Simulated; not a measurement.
**ZnSiP2: point defects**

Take a 16-atom supercell of ZnSiP2 in the chalcopyrite structure (space group I-42d, No. 122; a = 5.3775 Å, c = 10.4661 Å) at its relaxed geometry as the base.

One neutral defect a cell, atoms relaxed at fixed cell.

All numbers come from an electronic-structure code, r2SCAN, PAW, cutoff 500 eV, no spin-orbit coupling.

```json
[
 {"variant": "perfect supercell", "pressure": "0.0 GPa", "largest displacement of a host atom from its site in the perfect cell": "–"},
 {"variant": "P on a Zn site (antisite), symmetric start", "pressure": "0.5 GPa", "largest displacement of a host atom from its site in the perfect cell": "0.07 Å"},
 {"variant": "H interstitial (started 2.16 Å from the nearest host atom)", "pressure": "(withheld)", "largest displacement of a host atom from its site in the perfect cell": "0.12 Å"},
 {"variant": "Sn on a Si site", "pressure": "4.4 GPa", "largest displacement of a host atom from its site in the perfect cell": "(withheld)"},
 {"variant": "P vacancy, unshaken start", "pressure": "-0.9 GPa", "largest displacement of a host atom from its site in the perfect cell": "0.35 Å"},
 {"variant": "Al on a P site", "pressure": "2.9 GPa", "largest displacement of a host atom from its site in the perfect cell": "0.26 Å"}
]
```

**Question.** Complete the table.

**Answer.** 
- H interstitial (started 2.16 Å from the nearest host atom), pressure: 1.0 GPa
- Sn on a Si site, largest displacement of a host atom from its site in the perfect cell: 0.21 Å

ZnSiP2 is a non-magnetic semiconductor: the perfect cell was run without spin polarisation, the defect cells with it. In so small a cell the defect repeats every few ångströms: this is an ordered compound, not a dilute defect. The mesh was chosen for an insulator and is coarse for the gapless case. The antisite kept the symmetry of its start (C2) and may sit on a saddle. The P vacancy started from the unshaken host sites, but this cell leaves it no symmetry (P1). The other defects started slightly shaken. Starting moments died away, wholly or in part, for P on a Zn site (antisite), H interstitial (started 2.16 Å from the nearest host atom), Sn on a Si site and Al on a P site; another magnetic solution may exist.
